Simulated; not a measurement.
```xyz
40
Lattice="0.0034 -5.9857 -4.6349 -5.1821 2.9958 -4.6349 5.2080 3.0068 -4.6567" Properties=species:S:1:pos:R:3 pbc="T T T"
Li    -2.5741    -1.4753    -8.5359
Li     2.5919    -1.4845    -8.5233
Li     0.0199     3.0207    -8.5392
Li     0.0176     0.0092    -3.8360
Li     2.6208     1.5141    -6.1643
Li    -2.5937     1.4835    -6.1950
Li     0.0220    -2.9966    -6.2109
Li     0.0393     0.0118   -10.8643
Sb     2.6070     1.5038    -9.1446
Nb    -2.5267     1.4557    -9.2543
Nb     0.0475    -2.9192    -9.2522
Nb     0.0351     0.0154   -13.9408
Nb    -2.5731    -1.4807   -11.6125
Nb     2.6013    -1.4126   -11.5827
Nb     0.0996     3.0041   -11.5805
Sb     0.0019     0.0024    -6.8163
O      1.9573    -3.0389    -5.5162
O      1.9582    -0.0593   -10.1764
O      4.5551     1.4631    -5.5320
O     -0.6356     1.4702    -5.5511
O     -0.9915    -1.6567   -10.1766
O     -0.9931    -4.6726    -5.5501
O     -3.6242    -0.1476    -5.5129
O      1.5953    -0.1632    -5.5425
O     -3.5270     3.1994    -5.5311
O      1.6726     3.2060    -5.5196
O     -0.9413     1.7043   -10.2043
O     -0.8842    -1.3182    -5.5191
O      0.9407     1.7099    -3.2037
O      0.9509     4.7180    -7.8445
O      3.5594     0.2178    -7.8794
O     -1.6762     0.2220    -7.8481
O     -1.9391     2.9796    -7.8784
O     -1.9476    -0.0402    -3.2142
O     -4.5345    -1.5338    -7.8483
O      0.6641    -1.5614    -7.8413
O      3.6112    -3.1508    -7.8595
O     -1.5987    -3.1707    -7.8759
O      1.0088    -1.6579    -3.1913
O      1.0203     1.3968    -7.8474
```

Methods: PBE (plane waves to 420 eV, PAW); PBE with spin-orbit coupling (plane waves to 420 eV, PAW). Geometries and values that name no level are of the first. Values not marked SOC have no spin–orbit coupling; the runs are not spin-polarised. Its k-point mesh 3×3×3, Fermi–Dirac width 0.01 eV.

Q: Give the composition and order of this alloy cell, and its volume, bond lengths and gap.

A: A 40-atom cell of Li(Nb,Sb)O3 started in the LiNbO3 type structure, site fractions Nb 0.750, Sb 0.250, short-range order +0.11 in the first shell of the mixed sites (0 is random, a negative value favours unlike neighbours), space group Cc at the end.
* **volume per atom**: 10.84 Å³
* **Li–O bonds**: 2.177 Å on average, from 2.029 to 2.346 (48)
* **Li–Nb neighbour distances (not bonds)**: 3.211 Å on average, from 3.011 to 3.457 (42)
* **Nb–O bonds**: 2.016 Å on average, from 1.865 to 2.183 (36)
* **O–Sb bonds**: 2.019 Å on average, from 1.982 to 2.052 (12)
* **check of the structure type**: not passed: over a tenth of the atoms count other neighbours than the ideal type within 1.2 times their shortest bond (scaled by covalent radii), so no mixing enthalpy is given
* **PBE gap over the mesh and a search of the zone**: 2.77 eV (2.78 eV on the mesh alone, the value to set against the one with SOC)
* **PBE+SOC gap over the mesh and listed points off it**: 2.78 eV
